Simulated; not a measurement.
## Evanescent states of BaO (Fm-3m, rock salt, 2 atoms a cell, 21.7 Å³ an atom) along the normal of (001)

The numbers are results of r2SCAN (plane waves, PAW), not measurements.

The gap is the functional's own, uncorrected, and κ follows it; spin-orbit coupling is left out. Mid-gap means the computed energy nearest the middle.

Energies count from the valence-band top; κ is the least over a 8×8 mesh across the current.

```tsv
E (eV)	κ (1/Å)	where
0.07	0.085	Γ
0.20	0.144	Γ
0.33	0.182	Γ
0.46	0.212	Γ
0.58	(withheld)	Γ
0.71	(withheld)	Γ
0.84	(withheld)	Γ
0.97	(withheld)	Γ
1.10	(withheld)	Γ
1.24	(withheld)	Γ
1.36	(withheld)	Γ
1.50	(withheld)	Γ
1.62	(withheld)	off Γ
1.75	(withheld)	off Γ
1.89	(withheld)	off Γ
2.02	0.204	off Γ
2.15	0.171	off Γ
2.27	0.129	off Γ
2.40	0.060	off Γ
```

Task: Complete the blanks.

Result: 
- 0.58, κ (1/Å): 0.236
- 0.71, κ (1/Å): 0.249
- 0.84, κ (1/Å): 0.257
- 0.97, κ (1/Å): 0.263
- 1.10, κ (1/Å): 0.268
- 1.24, κ (1/Å): 0.272
- 1.36, κ (1/Å): 0.275
- 1.50, κ (1/Å): 0.277
- 1.62, κ (1/Å): 0.275
- 1.75, κ (1/Å): 0.254
- 1.89, κ (1/Å): 0.231
